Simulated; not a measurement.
SrO₂ (I4/mmm, No. 139; cell taken from a computed entry) was calculated with PBE-D4 (PAW).

Numerical settings: plane-wave cutoff 500 eV, 16×16×16 k mesh, gaussian smearing 0.02 eV, scalar-relativistic PAW data made under PBE.

Cell (relaxed at this level):

```
SrO2
1.0
   -1.77201     1.77201     3.36249
    1.77201    -1.77201     3.36249
    1.77201     1.77201    -3.36249
Sr O
1 2
Direct
  0.00000   0.00000   0.00000
  0.38854   0.38854   0.00000
  0.61146   0.61146   0.00000
```

Problem. What does this level give for the band gap?

Solution. 
- band gap: 3.03 eV (on the SCF k mesh)

Note: the relaxation could not lower the start's symmetry, so the cell can be a saddle point above a distorted one.

Spin–orbit coupling is not included.

Computed values are for the static lattice.

Computing time: roughly 60 core-seconds.
